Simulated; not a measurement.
The starting structures come from a database of crystals and need not be the phases stable at ambient conditions.

The decay constant κ of evanescent states in the gap governs leakage through a thin film.

Data:

```xyz
16
Lattice="5.4800 0.0000 0.0000 0.0000 6.8838 0.0000 0.0000 0.0000 5.9155" Properties=species:S:1:pos:R:3 pbc="T T T"
Mg     0.0395     6.0260     3.4502
Mg     2.7795     0.8578     2.4653
Mg     2.7795     2.5841     5.4230
Mg     0.0395     4.2997     0.4925
Sn     0.0230     2.5769     3.4520
Sn     2.7630     4.3069     2.4634
Sn     2.7630     6.0187     5.4212
Sn     0.0230     0.8650     0.4943
N      3.4237     2.6010     3.4239
N      0.6837     4.2827     2.4916
N      0.6837     6.0429     5.4493
N      3.4237     0.8409     0.4661
N      3.4132     6.0053     3.4603
N      0.6732     0.8785     2.4552
N      0.6732     2.5634     5.4129
N      3.4132     4.3204     0.5026
```

The cell is taken as given.

Transport runs along the normal of the first two printed cell vectors.

The gap is the functional's own. No spin-orbit coupling. Mid-gap values are those at the computed energy nearest the middle.

Question: Compute, with r2SCAN, the band gap and the smallest decay constant κ at mid-gap.

Answer: Gap 1.57 eV on a 6×6×6 mesh; κ = 0.140 1/Å, at the zone centre.
